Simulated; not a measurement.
## How the equilibrium lattice constant a of zinc-blende MgSe (model structure) moves with the method

No measured value is used here.

```csv
level (code),value (Å)
LDA,5.871
PBE,5.994
PBEsol,5.937
r²SCAN,5.947
HSE06,___
```

Q: Some entries are withheld; supply them.

A: 
- HSE06, value (Å): 5.953

K meshes differ between the levels. The program's density-functional and Hartree–Fock values are scalar-relativistic unless marked +SOC, with PAW data made under PBE.

A model structure was made by putting elements into a prototype or built by hand; it is no filed structure, need not be a known phase, and can be a saddle point held by its symmetry.
